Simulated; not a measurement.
A 95-atom cell of Gd on the Hf site + O vacancy in monoclinic HfO2, charge +1, off equilibrium (a step of a relaxation). The numbers are results of PBE, PAW (plane waves to 420 eV), not measurements. 2×2×2 shifted k-points, spin-polarised from a moment of 7 μB. The relaxation began from host sites, with small random moves.

```
95
Lattice="10.323 0.000 0.003 0.000 10.424 0.000 -1.800 0.000 10.552" Properties=species:S:1:pos:R:3 pbc="T T T"
Gd     1.268     0.138     1.098
Hf     0.874     2.433     3.856
Hf     3.491     2.809     1.508
Hf     3.034     4.987     4.178
O     -0.385     0.929     4.432
O      1.450     3.880     5.181
O      1.875     3.930     2.546
O      2.312     1.300     2.802
O      2.879     1.391     0.064
O      4.230     3.494     3.446
O      4.678     4.322     0.803
Hf     0.342     0.222     6.375
Hf    -0.083     2.376     8.992
Hf     2.587     2.828     6.819
Hf     2.125     4.992     9.460
O     -1.380     0.958     9.769
O     -0.862     1.711     7.114
O      0.525     3.856    10.466
O      0.987     3.948     7.800
O      1.475     1.265     8.029
O      1.926     1.340     5.418
O      3.323     3.497     8.720
O      3.776     4.324     6.080
Hf     1.249     5.445     1.099
Hf     0.784     7.580     3.738
Hf     3.493     8.030     1.538
Hf     3.021    10.160     4.170
O     -0.420     6.089     4.472
O      0.032     6.914     1.832
O      1.436     9.079     5.155
O      1.962     9.103     2.574
O      2.373     6.471     2.752
O      2.822     6.553     0.117
O      4.239     8.706     3.450
O      4.677     9.534     0.806
Hf     0.337     5.440     6.379
Hf    -0.118     7.596     9.002
Hf     2.578     8.040     6.825
Hf     2.130    10.199     9.451
O     -1.324     6.096     9.763
O     -0.869     6.925     7.115
O      0.584     9.074    10.393
O      0.987     9.162     7.788
O      1.471     6.479     8.041
O      1.919     6.547     5.396
O      3.329     8.706     8.714
O      3.776     9.532     6.079
Hf     6.395     0.208     1.101
Hf     5.928     2.385     3.753
Hf     8.532     2.871     1.525
Hf     8.190     4.989     4.178
O      4.749     0.891     4.470
O      5.203     1.711     1.839
O      6.602     3.869     5.150
O      7.054     3.949     2.515
O      7.596     1.290     2.773
O      7.999     1.327     0.170
O      9.444     3.436     3.368
O      9.851     4.254     0.843
Hf     5.489     0.221     6.373
Hf     5.032     2.388     9.013
Hf     7.738     2.833     6.826
Hf     7.290     4.993     9.446
O      3.859     0.899     9.754
O      4.297     1.708     7.115
O      5.700     3.864    10.434
O      6.149     3.946     7.792
O      6.632     1.263     8.052
O      7.093     1.342     5.404
O      8.492     3.501     8.718
O      8.941     4.316     6.064
Hf     6.394     5.438     1.097
Hf     5.947     7.587     3.741
Hf     8.628     8.033     1.539
Hf     8.172    10.192     4.184
O      4.746     6.102     4.474
O      5.200     6.924     1.847
O      6.605     9.082     5.150
O      7.051     9.172     2.525
O      7.530     6.466     2.773
O      7.986     6.537     0.120
O      9.415     8.715     3.424
O      9.761     9.495     0.805
Hf     5.499     5.436     6.377
Hf     5.051     7.592     9.013
Hf     7.738     8.043     6.817
Hf     7.270    10.210     9.436
O      3.847     6.103     9.751
O      4.296     6.920     7.118
O      5.681     9.090    10.425
O      6.154     9.160     7.787
O      6.641     6.476     8.035
O      7.087     6.543     5.393
O      8.492     8.714     8.710
O      8.941     9.542     6.069
```

**Question.** Which atoms (counted from 1) feel the largest forces, and how much energy is released by the end of this relaxation?

**Answer.** 
| atom | Fx | Fy | Fz | size (eV/Å) |
|---|---|---|---|---|
| Hf50 | -1.32 | 0.80 | -0.04 | 1.54 |
| Hf2 | 0.34 | 0.55 | 0.90 | 1.11 |
| O31 | 0.11 | -0.76 | 0.50 | 0.92 |
| O8 | -0.54 | 0.70 | 0.08 | 0.89 |
| O16 | -0.25 | 0.57 | -0.43 | 0.75 |
Relaxation lowers the energy by 0.57 eV.
